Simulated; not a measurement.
Start from ZnCu in the CsCl type structure (space group Pm-3m, No. 221; a = 2.964 Å; relaxed with 0.1 eV smearing). Axes: x, y, z lie along the cube axes.

All numbers come from PBE (PAW, scalar-relativistic without spin-orbit coupling).

Base values:

```
Property            Value
---------------  --------
Volume per atom  13.02 Å³
```

The change: tensile biaxial strain of 2.50 % in the plane normal to [111], as in epitaxy on a mismatched substrate; the out-of-plane cell vector and the atoms relax.

Task: What happens to the energy relative to the base and volume per atom?

Result: The energy increases by 12 meV/atom; the volume per atom rises by 0.51 Å³, from 13.02 Å³ to 13.53 Å³.

Whether these cells are dynamically stable was not tested. All final runs are without spin polarisation.
